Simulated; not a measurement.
Short convergence ladders for InSb (R3m, 2 atoms in the cell)

```
CELL_PARAMETERS angstrom
      0.00000     3.23028     3.23028
      3.23028     0.00000     3.23028
      3.23028     3.23028     0.00000
ATOMIC_POSITIONS crystal
  In 0.00447 0.00447 0.00447
  Sb 0.25000 0.25000 0.25000
```

Base method: LDA (PW92), PAW files made with PBE (plane waves).

Base settings: basis.ecutwfc = 420 eV; kpoints.mp_grid.grid = 7 7 7; hamiltonian.xc = lda; hamiltonian.pseudopotentials = {kind: paw} (the program's default PAW files); scf.occupations.method = fermi_dirac; scf.occupations.width = 0.01 eV.

The count of work is k-points × plane waves × bands × iterations; it is no time. 

**The cutoff for other potential files**

Level: DFT, LDA (PW92), plane waves, harder PAW files (source: dft) made with PBE.

In this ladder: hamiltonian.pseudopotentials = {kind: paw, source: dft}.

The second cell is the first with its lattice scaled by 0.98.

The mesh stays at the base's, so the ladder's end is converged at best in this setting alone.

The first pressure column holds the program's estimate of the finite-basis (Pulay) stress, which hides part of the cutoff error; the other is without it.

Only quantities that move along the ladder and can be compared are tabulated.

```tsv
basis.ecutwfc	free energy less the last step's (meV/atom)	energy of the compressed cell less the first (meV/atom)	pressure (GPa)	pressure without the Pulay estimate (GPa)	largest difference of a force vector from the last step's (eV/Å)	count of work / last
320 eV	8330.32	39.61	-1.13	-193.62	0.017	0.12
390 eV	1646.85	19.41	-0.27	-48.24	0.003	0.17
495 eV	121.71	15.42	-0.17	-5.26	0.000	0.21
605 eV	5.03	16.88	-0.15	-0.43	0.000	0.28
710 eV	0.60	16.93	-0.15	-0.16	0.000	0.36
850 eV	0.30	16.92	-0.15	-0.15	0.000	0.47
1065 eV	0.11	16.92	-0.15	-0.15	0.000	0.64
1420 eV	0.00	16.92	-0.15	-0.15	0.000	1.0
```

Coarsest basis.ecutwfc that holds the free energy within 1 meV/atom of the last step, with all finer ones: 710 eV, at 0.36 of the last step's count of work; the step before is off by 5.0 meV/atom.

Coarsest basis.ecutwfc that holds the energy of the compressed cell less the first within 2 meV/atom of the last step, with all finer ones: 495 eV, at 0.21 of the last step's count of work; the step before is off by 2.5 meV/atom.

Coarsest basis.ecutwfc that holds the pressure without the Pulay estimate within 1 GPa of the last step, with all finer ones: 605 eV, at 0.28 of the last step's count of work; the step before is off by 5.1 GPa.

The energy difference between the two cells stays within 1 meV/atom of the last step's from 605 eV on, the total only from 710 eV on: much of the error is common to both cells and cancels.

At the lowest cutoff the pressure without the Pulay estimate lies 193 GPa under the last step's, the usual sign of Pulay stress in an incomplete plane-wave basis.

**The relaxed cell against the cutoff**

On InSb (F-43m, 2 atoms in the cell): atoms on their sites.

In this ladder: relax = cell and atoms.

The mesh stays at the base's, so the ladder's end is converged at best in this setting alone.

Only quantities that move along the ladder and can be compared are tabulated.

```csv
basis.ecutwfc,relaxed volume (Å³/atom),relaxation steps
250 eV,33.707,2
295 eV,33.678,4
355 eV,33.567,4
420 eV,33.563,4
505 eV,33.562,4
630 eV,33.562,4
840 eV,33.561,4
```

Coarsest basis.ecutwfc that holds the relaxed volume within 0.067 Å³/atom of the last step, with all finer ones: 355 eV; the step before is off by 0.12 Å³/atom.

At the lowest cutoff the relaxation stopped after 2 steps at the volume of the starting cell, so its volume, 0.4 % larger than at the highest cutoff, is where the run began and no measure of the equilibrium volume at that cutoff. The program relaxes on a stress corrected for the finite basis.

On the base run: the starting cell has typed, rounded lattice constants, without a prior relaxation at this level. Its lattice was rescaled by up to half a per cent. One atom was moved a little off its site on purpose. The run gives no clean gap (levels at the Fermi energy touch, overlap or are partly filled at this smearing), which alone does not show that the compound is a metal.

Left out of this page: 1 run of the series failed or unconverged.

Keys are those of the program.
